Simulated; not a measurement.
Consider a (110) superlattice of 1 layers of AlAs and 3 of ZnSe (both in the zinc blende type), in-plane lattice that of AlAs; the cell holds Al1As1Zn3Se3.

All values below come from PBE (plane waves to 420 eV, PAW). No spin–orbit coupling; PBE gaps are too small against experiment. Its k-point mesh 6×4×3, Fermi–Dirac width 0.01 eV.

Predict its period and gap.


- period: 8.12 Å
- in-plane lattice vector: 4.051 Å
- PBE gap of the superlattice over the mesh and listed points off it: 1.17 eV
